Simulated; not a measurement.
One structure in several materials: (110) film, 7 layers, bare

Method: PBE (plane waves to 420 eV, PAW).

Model cells with vacuum, each cut from its own PBE crystal and relaxed in the symmetry of the start; in-plane lattice held, smallest surface cell. Spin was allowed only where a name says so.

No spin-orbit coupling.

| material | gap (eV) |
|---|---|
| InAs (zinc blende) | ___ |
| BAs (zinc blende) | 0.20 |
| CdS (zinc blende, the less common polytype) | 1.42 |
| GaP (zinc blende) | 1.04 |
| BN (zinc blende) | 2.31 |
| GaN (zinc blende, the less common polytype) | ___ |
| AlN (zinc blende, the less common polytype) | 2.53 |
| ZnS (zinc blende) | 2.26 |
| GaSb (zinc blende) | 0.31 |

**Question.** What belongs in the gaps?

**Answer.** 
- InAs (zinc blende), gap (eV): 0.39
- GaN (zinc blende, the less common polytype), gap (eV): 1.43
